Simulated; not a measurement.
# Cl on the 1x1 (100) surface of rock-salt MgO (cut with top plane Mg + O), one in a 1x1 cell, started at the site 'hollow Mg-Mg-O-O'

Host crystal: rock-salt MgO, with a band gap (PBE, scalar-relativistic without spin-orbit coupling).

Method: PBE (plane waves to 420 eV, PAW).

Set-up: 9 atoms, 6.4 Å thick at the start under the adsorbate (thin: gaps and levels are the slab's own); mesh 6x6x1; 0.01 eV smearing; dipole correction on; 4 atoms held, the rest relaxed; held to the start's symmetry, so lower structures may exist; spin-polarised, ending with about 0.3 μB a cell, a value that depends on the mesh; orders that need a larger cell were not tried, no spin-orbit, no U, no dispersion correction. The slab shows no gap over 0.04 eV on its mesh. At the end its nearest neighbours are 2 Mg, with 2 O only slightly farther off. In PBE this state lies 0.17 eV over the lowest of the starts that converged ('top Mg').

* **adsorption energy against ½ Cl2(g)**: 10.3 kcal/mol
* **work function of the top face**: 7.73 eV
* **change of the step from the bottom to the top vacuum level, against the clean slab**: 2.70 eV
* **energy released by relaxation**: 0.84 eV
* **height of the binding atom over the mean of the host atoms within 0.3 Å of the top one**: 2.702 Å
* **nearest host atoms of the binding atom**: two Mg at 3.03 Å, two O at 3.16 Å
* **largest move of a host atom**: 0.12 Å
* **cost**: about 4 core-minutes (a rough figure)

A negative adsorption energy means that the adsorbate is more stable on the surface than in its reference.
